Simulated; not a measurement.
Start from KI in the rock salt structure (space group Fm-3m, No. 225; a = 7.182 Å). Axes: x, y, z lie along the cube axes.

Method: DFT with PBE, PAW potentials and a 420 eV plane-wave cutoff, without spin-orbit coupling.

For the base:

| Property | Result |
|---|---|
| Valence-band top at Γ | 0.00, 0.00, 0.00 eV |
| Volume per atom | 46.32 Å³ |

Modification: compressive biaxial strain of 2.08 % in the plane normal to [111], as in epitaxy on a mismatched substrate; the out-of-plane cell vector and the atoms relax.

Task: How does this affect the valence-band top at Γ, energy relative to the base and volume per atom?

Result: The valence-band top at Γ (three highest levels, from the VBM) becomes 0.00, 0.00, -0.11 eV (base: 0.00, 0.00, 0.00 eV); the energy increases by 2.0 meV/atom; the volume per atom drops by 0.97 Å³, from 46.32 Å³ to 45.35 Å³.

Spin-orbit coupling, missing from the scalar runs, can matter with I. The levels and masses belong to the bands next to the band gap. No phonon test of stability was made.
